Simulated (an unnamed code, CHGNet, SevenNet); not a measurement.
## L1₀ (CuAu-type) TiAl: properties by level of theory

Reference values: lattice constant a 2.826 Å (measured, temperature not stated, not corrected to a static lattice, P4/mmm two-atom cell, a_fct/√2; as tabulated in Zope and Mishin (2003), arXiv:cond-mat/0306298); lattice parameter c 4.077 Å (measured, temperature not stated, no zero-point or thermal correction; as tabulated in Zope and Mishin (2003), arXiv:cond-mat/0306298); elastic constant C44 109 GPa (measured, 0 K, extrapolated to 0 K, Ti-56 at.% Al crystal; axes of the face-centred tetragonal cell; as tabulated in Qi et al. (2023), arXiv:2305.11825).

| level (code) | lattice constant a (Å) | c axis length (Å) | elastic constant C11, along a of the two-atom cell (GPa) | elastic constant C44 (GPa) | polycrystal shear modulus (GPa) |
|---|---|---|---|---|---|
| CHGNet-r²SCAN (CHGNet) | 2.733 | 4.309 | 127 | 26.0 | 9.2 |
| SevenNet-l3i5 (SevenNet) | 2.824 | 4.068 | 162 | 62.7 | 39.8 |
| LDA (unnamed code) | 2.765 | 4.002 | 209 | 125 | 71.0 |
| PBE (unnamed code) | 2.823 | 4.074 | 194 | 112 | 69.4 |
| HSE06 (unnamed code) | 2.801 | 4.088 | 226 | 125 | 84.5 |

Differences from the reference values (errors of the level alone only where the reference is corrected to a static lattice):

| level | lattice constant a (%) | lattice parameter c (%) | elastic constant C44 (%) |
|---|---|---|---|
| CHGNet-r²SCAN | -3.29 | +5.69 | -76 |
| SevenNet-l3i5 | -0.07 | -0.22 | -42 |
| LDA | -2.16 | -1.84 | +14.7 |
| PBE | -0.11 | -0.07 | +2.8 |
| HSE06 | -0.88 | +0.27 | +14.7 |

Nearest: lattice constant a, not ranked (reference at room or unstated temperature); lattice parameter c, not ranked (reference at room or unstated temperature); elastic constant C44, not ranked (one source).

Machine-learned potentials (CHGNet-r²SCAN, SevenNet-l3i5) are trained on DFT data, which may include these solids.

Caveats: hybrids on metals are sensitive to the k mesh (HSE06); hybrids on metals are sensitive to the k mesh and can open a false gap (HSE06). The unnamed code's density-functional and Hartree–Fock values are scalar-relativistic unless marked +SOC, with PAW data made under PBE.

Differences are worked out from the printed values.

The computed numbers hold no vibrational or temperature effects.

The unnamed code is an electronic-structure program.
